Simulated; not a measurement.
Worked calculations on one periodic cell of amorphous Hf$_{18}$O$_{37}$H$_{2}$: Hf18O37H2, 57 atoms, volume 738.9 Å³, made by a melt-quench on the CHGNet potential and relaxed with DFT. O atoms were pushed apart under 1.9 Å during the dynamics, to hinder bonds among them. It is a model cell: composition and starting density were chosen by hand, and all elements were melted together. Cycles of charging were run to anneal it. All values below come from PBE, scalar-relativistic without spin-orbit coupling (plane waves to 420 eV, PAW). Sampling: a 2×2×2 Γ-centred mesh; Fermi-Dirac width 0.02 eV; no spin polarisation. Its volume was relaxed, its shape was free, and it stands at a mean pressure of 0.1 GPa with stress components up to 0.1 GPa; the relaxation ran on the zone centre alone. Its density went from a set 8.75 to 8.55 g/cm³. The cell is small and was quenched far faster than a real film, so it is one sample of the glass.

Count formal charges (Hf +4, O -2, H +1). What does the count lead one to expect at the Fermi level, and what does the calculation give?

18 × (+4) + 37 × (-2) + 2 × (+1) = 0. The charges balance, so the anion-derived valence states can be full and a gap can open. On this mesh the highest filled and lowest empty level lie 4.14 eV apart, the PBE gap of this cell, with a localised state at one edge or both.

Four energies for an added electron at PBE on the zone centre alone (charged cells in a uniform background, spin-polarised): neutral at the neutral geometry -304114.532 eV; charged at the neutral geometry -304100.108 eV; charged and relaxed -304100.278 eV; neutral at the charged geometry -304114.051 eV.

Find the two relaxation energies and their sum, the reorganisation energy.

On charging: -304100.108 − (-304100.278) = 0.170 eV. On discharging: -304114.051 − (-304114.532) = 0.481 eV. The sum is 0.651 eV. The carrier's level spreads over 9 of the 57 atoms' worth, so it counts as partly localised, most on one Hf atom with neighbours O 1.97 Å, O 2.07 Å, O 2.12 Å, O 2.17 Å, O 2.22 Å, O 2.27 Å (neutral geometry). The values are uncorrected: the image energy of a point charge in this cell, 2.84 × 14.40 / (2 × 9.0) = 2.3 eV before screening, is screened by electrons alone at the fixed geometry and by ions too after relaxing, and the carrier can be spread before it relaxes, so each term can be off by up to that value times 1/ε∞, some tenths of an eV. PBE's self-interaction favours spread-out carriers, so a hybrid can localise more.

Four energies for a hole at PBE on the zone centre alone (charged cells in a uniform background, spin-polarised): neutral at the neutral geometry -304114.532 eV; charged at the neutral geometry -304124.602 eV; charged and relaxed -304124.755 eV; neutral at the charged geometry -304114.044 eV.

Find the two relaxation energies and their sum, the reorganisation energy.

On charging: -304124.602 − (-304124.755) = 0.153 eV. On discharging: -304114.044 − (-304114.532) = 0.488 eV. The sum is 0.641 eV. The carrier's level spreads over 5 of the 57 atoms' worth, so it counts as localised, most on one O atom with neighbours Hf 1.96 Å, Hf 2.13 Å, Hf 2.14 Å (neutral geometry). The values are uncorrected: the image energy of a point charge in this cell, 2.84 × 14.40 / (2 × 9.0) = 2.3 eV before screening, is screened by electrons alone at the fixed geometry and by ions too after relaxing, and the carrier can be spread before it relaxes, so each term can be off by up to that value times 1/ε∞, some tenths of an eV. PBE's self-interaction favours spread-out carriers, so a hybrid can localise more.
